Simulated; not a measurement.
# What biaxial strain −1.68 %, plane normal [001], relaxed out of plane does to ZrS2

Base system: ZrS2 in the CdI2 type structure (space group P-3m1, No. 164; a = 3.675 Å, c = 5.861 Å; layered, stacked along the Cartesian z axis). Axes: x lies along a and z along c of the hexagonal cell.

The change: biaxial strain −1.68 %, plane normal [001], relaxed out of plane (Cartesian); in-plane vectors clamped, the third vector and the atoms free.

Calculations: Kohn–Sham DFT with the r2SCAN+rVV10 functional, run with PAW and 500 eV plane waves, no spin-orbit coupling, earlier PAW set. Settings: 10×10×6 k-points, 0.05 eV Fermi–Dirac smearing.

```tsv
quantity	base	changed	shift
volume per atom	22.85 Å³	22.25 Å³	-0.60 Å³
space group	P-3m1 (No. 164)	P-3m1 (No. 164)	–
shortest interatomic distance	2.566 Å	2.553 Å	-0.013 Å
pressure (mean of the normal stresses, compression positive)	0.00 GPa	1.99 GPa	+1.99 GPa
band gap	1.16 eV	1.08 eV	-0.088 eV
smallest direct gap	1.80 eV	1.92 eV	+0.113 eV
out-of-plane strain	–	+0.73 %	–
ratio −ε⊥/ε∥	–	0.43	–
mean in-plane stress (compression positive)	–	+3.0 GPa	–
```

Stability against distortions was not tested.
